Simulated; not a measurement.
Consider the energy change from cell B to cell A (H taken out, in a slab cell with nine atoms a plane). Both slabs have a twin plane in the middle: their layers stack as ABCBA, not as the ABCAB of unfaulted 3C SiC. Reaction: cell B → cell A + H (atom). Negative: the products are lower in energy.

Cell A: a slab of composition C36H17Si36 built on SiC (3C, zinc blende, F-43m) (111), 89 atoms, hexagonal cell of 9.29 Å (74.7 Å²), symmetry P3m1 within 0.02 Å, 10.8 Å thick under 16 Å of vacuum, in-plane vectors held at the crystal's; planes from bottom to top: H8 | Si9C9 | C9 | Si9 | C9 | Si9 | C9 | Si9 | H9, its two faces unlike (dipole correction applied); foreign atoms: nine times H bound to 1 Si at 1.50 Å; eight times H bound to 1 C at 1.11 Å; spin state with PBE: net moment 1.0 μB a cell, k-point mesh 3×3×1.
```
CELL_PARAMETERS angstrom
      9.29033     0.00000     0.00000
     -4.64517     8.04566     0.00000
      0.00000     0.00000    26.84048
ATOMIC_POSITIONS crystal
  C  0.00000 0.00000 0.34666
  Si 0.11173 0.22346 0.36250
  C  0.11152 0.22303 0.43374
  Si 0.22227 0.11113 0.45709
  C  0.22223 0.11111 0.52798
  Si 0.11112 0.22224 0.55145
  C  0.11110 0.22220 0.62212
  Si 0.00000 0.00000 0.64519
  H  0.00000 0.00000 0.70108
  C  0.99988 0.33359 0.34045
  Si 0.11115 0.55558 0.36276
  C  0.11116 0.55558 0.43338
  Si 0.22251 0.44502 0.45724
  C  0.22230 0.44461 0.52808
  Si 0.11104 0.55552 0.55151
  C  0.11107 0.55554 0.62215
  Si 0.99997 0.33328 0.64519
  H  0.99991 0.33325 0.70107
  H  0.99991 0.33384 0.29926
  C  0.99988 0.66628 0.34045
  Si 0.11173 0.88827 0.36250
  C  0.11152 0.88848 0.43374
  Si 0.22251 0.77749 0.45724
  C  0.22230 0.77770 0.52808
  Si 0.11112 0.88888 0.55145
  C  0.11110 0.88890 0.62212
  Si 0.99997 0.66669 0.64519
  H  0.99991 0.66666 0.70107
  H  0.99991 0.66607 0.29926
  C  0.33372 0.00012 0.34045
  Si 0.44439 0.22219 0.36271
  C  0.44440 0.22220 0.43332
  Si 0.55555 0.11110 0.45709
  C  0.55555 0.11110 0.52795
  Si 0.44446 0.22223 0.55143
  C  0.44443 0.22221 0.62209
  Si 0.33331 0.00003 0.64519
  H  0.33334 0.00009 0.70107
  H  0.33393 0.00009 0.29926
  C  0.33372 0.33359 0.34045
  Si 0.44442 0.55558 0.36276
  C  0.44442 0.55558 0.43338
  Si 0.55555 0.44445 0.45709
  C  0.55555 0.44445 0.52795
  Si 0.44448 0.55552 0.55151
  C  0.44446 0.55554 0.62215
  Si 0.33331 0.33328 0.64519
  H  0.33334 0.33325 0.70107
  H  0.33393 0.33384 0.29926
  C  0.33333 0.66667 0.34061
  Si 0.44442 0.88885 0.36276
  C  0.44442 0.88884 0.43338
  Si 0.55498 0.77749 0.45724
  C  0.55539 0.77770 0.52808
  Si 0.44448 0.88896 0.55151
  C  0.44446 0.88893 0.62215
  Si 0.33333 0.66667 0.64519
  H  0.33333 0.66667 0.70107
  H  0.33333 0.66667 0.29941
  C  0.66641 0.00012 0.34045
  Si 0.77781 0.22219 0.36271
  C  0.77780 0.22220 0.43332
  Si 0.88887 0.11113 0.45709
  C  0.88889 0.11111 0.52798
  Si 0.77777 0.22223 0.55143
  C  0.77779 0.22221 0.62209
  Si 0.66672 0.00003 0.64519
  H  0.66675 0.00009 0.70107
  H  0.66616 0.00009 0.29926
  C  0.66667 0.33333 0.34057
  Si 0.77781 0.55561 0.36271
  C  0.77780 0.55560 0.43332
  Si 0.88890 0.44445 0.45709
  C  0.88890 0.44445 0.52795
  Si 0.77777 0.55554 0.55143
  C  0.77779 0.55557 0.62209
  Si 0.66667 0.33333 0.64514
  H  0.66667 0.33333 0.70101
  H  0.66667 0.33333 0.29936
  C  0.66641 0.66628 0.34045
  Si 0.77654 0.88827 0.36250
  C  0.77697 0.88848 0.43374
  Si 0.88887 0.77773 0.45709
  C  0.88889 0.77777 0.52798
  Si 0.77776 0.88888 0.55145
  C  0.77780 0.88890 0.62212
  Si 0.66672 0.66669 0.64519
  H  0.66675 0.66666 0.70107
  H  0.66616 0.66607 0.29926
```

Cell B: a slab of composition C36H18Si36 built on SiC (3C, zinc blende, F-43m) (111), 90 atoms, hexagonal cell of 9.29 Å (74.7 Å²), symmetry P3m1 within 0.02 Å, 10.8 Å thick under 16 Å of vacuum, in-plane vectors held at the crystal's; planes from bottom to top: H9 | C9 | Si9 | C9 | Si9 | C9 | Si9 | C9 | Si9 | H9, its two faces unlike (dipole correction applied); foreign atoms: nine times H bound to 1 Si at 1.50 Å; nine times H bound to 1 C at 1.11 Å; spin state with PBE: run without spin, k-point mesh 3×3×1.
```
CELL_PARAMETERS angstrom
      9.29033     0.00000     0.00000
     -4.64517     8.04566     0.00000
      0.00000     0.00000    26.84048
ATOMIC_POSITIONS crystal
  C  0.00000 0.00000 0.34065
  Si 0.11111 0.22222 0.36283
  C  0.11111 0.22222 0.43342
  Si 0.22222 0.11111 0.45718
  C  0.22222 0.11111 0.52801
  Si 0.11111 0.22222 0.55148
  C  0.11111 0.22222 0.62214
  Si 0.00000 0.00000 0.64520
  H  0.00000 0.00000 0.70109
  H  0.00000 0.00000 0.29944
  C  0.00000 0.33333 0.34065
  Si 0.11111 0.55556 0.36283
  C  0.11111 0.55556 0.43342
  Si 0.22222 0.44444 0.45718
  C  0.22222 0.44444 0.52801
  Si 0.11111 0.55556 0.55148
  C  0.11111 0.55556 0.62214
  Si 0.00000 0.33333 0.64520
  H  0.00000 0.33333 0.70109
  H  0.00000 0.33333 0.29944
  C  0.00000 0.66667 0.34065
  Si 0.11111 0.88889 0.36283
  C  0.11111 0.88889 0.43342
  Si 0.22222 0.77778 0.45718
  C  0.22222 0.77778 0.52801
  Si 0.11111 0.88889 0.55148
  C  0.11111 0.88889 0.62214
  Si 0.00000 0.66667 0.64520
  H  0.00000 0.66667 0.70109
  H  0.00000 0.66667 0.29944
  C  0.33333 0.00000 0.34065
  Si 0.44444 0.22222 0.36283
  C  0.44444 0.22222 0.43342
  Si 0.55556 0.11111 0.45718
  C  0.55556 0.11111 0.52801
  Si 0.44444 0.22222 0.55148
  C  0.44444 0.22222 0.62214
  Si 0.33333 0.00000 0.64520
  H  0.33333 0.00000 0.70109
  H  0.33333 0.00000 0.29944
  C  0.33333 0.33333 0.34065
  Si 0.44444 0.55556 0.36283
  C  0.44444 0.55556 0.43342
  Si 0.55556 0.44444 0.45718
  C  0.55556 0.44444 0.52801
  Si 0.44444 0.55556 0.55148
  C  0.44444 0.55556 0.62214
  Si 0.33333 0.33333 0.64520
  H  0.33333 0.33333 0.70109
  H  0.33333 0.33333 0.29944
  C  0.33333 0.66667 0.34065
  Si 0.44444 0.88889 0.36283
  C  0.44444 0.88889 0.43342
  Si 0.55556 0.77778 0.45718
  C  0.55556 0.77778 0.52801
  Si 0.44444 0.88889 0.55148
  C  0.44444 0.88889 0.62214
  Si 0.33333 0.66667 0.64520
  H  0.33333 0.66667 0.70109
  H  0.33333 0.66667 0.29944
  C  0.66667 0.00000 0.34065
  Si 0.77778 0.22222 0.36283
  C  0.77778 0.22222 0.43342
  Si 0.88889 0.11111 0.45718
  C  0.88889 0.11111 0.52801
  Si 0.77778 0.22222 0.55148
  C  0.77778 0.22222 0.62214
  Si 0.66667 0.00000 0.64520
  H  0.66667 0.00000 0.70109
  H  0.66667 0.00000 0.29944
  C  0.66667 0.33333 0.34065
  Si 0.77778 0.55556 0.36283
  C  0.77778 0.55556 0.43342
  Si 0.88889 0.44444 0.45718
  C  0.88889 0.44444 0.52801
  Si 0.77778 0.55556 0.55148
  C  0.77778 0.55556 0.62214
  Si 0.66667 0.33333 0.64520
  H  0.66667 0.33333 0.70109
  H  0.66667 0.33333 0.29944
  C  0.66667 0.66667 0.34065
  Si 0.77778 0.88889 0.36283
  C  0.77778 0.88889 0.43342
  Si 0.88889 0.77778 0.45718
  C  0.88889 0.77778 0.52801
  Si 0.77778 0.88889 0.55148
  C  0.77778 0.88889 0.62214
  Si 0.66667 0.66667 0.64520
  H  0.66667 0.66667 0.70109
  H  0.66667 0.66667 0.29944
```

Reference: an isolated H atom (doublet) in a box of 11 × 11 × 12 Å.

Computed with an electronic-structure code (plane waves, PAW), its PAW set soft_1, cutoff 420 eV, 500 eV for r2SCAN. The structures are at rest with PBE, within the held lattices; other levels are single points on them. HSE06 runs on coarser k-point meshes, mended by the PBE difference between the two meshes. Neutral cells; Fermi-Dirac smearing of at most 0.05 eV in the solids, energies taken to zero width. The lattices are those relaxed with PBE or held as stated, so at other levels the solids can be strained, which adds to the spread. Larger cells are relaxed from a start prepared with the learned potential CHGNet, on a coarser mesh till forces fall under 0.03 eV/Å, which some starts already meet. A dispersion term (D3(BJ), or D4 for r2SCAN) was computed beside these levels and is taken off wherever the name lacks it. Space groups of crystals are read within 0.01 Å. Static lattices, no vibrational contributions. The structures are the rest points that the relaxations reached, not proven lowest. No search over spin orders was made beyond those shown. Values are for these cell sizes. Cell A has symmetry P3m1 within 0.02 Å and got no random move, so less symmetric positions, which may lie lower, weren't tried. Cell B has symmetry P3m1 within 0.02 Å and got no random move, so less symmetric positions, which may lie lower, weren't tried.

Question: Estimate the value that PBE returns for this input.

Answer: 4.35 eV, for cell B → cell A + H (atom).

Question: List the value at the remaining levels and say how far they part.

Answer: 
| Functional | value (eV) | less PBE |
|---|---|---|
| r2SCAN | 4.36 | 0.01 |
| HSE06 | 4.42 | 0.07 |

The levels shown span 0.07 eV, from PBE (4.35) to HSE06 (4.42).

The program is a quantum-chemistry and plane-wave code.
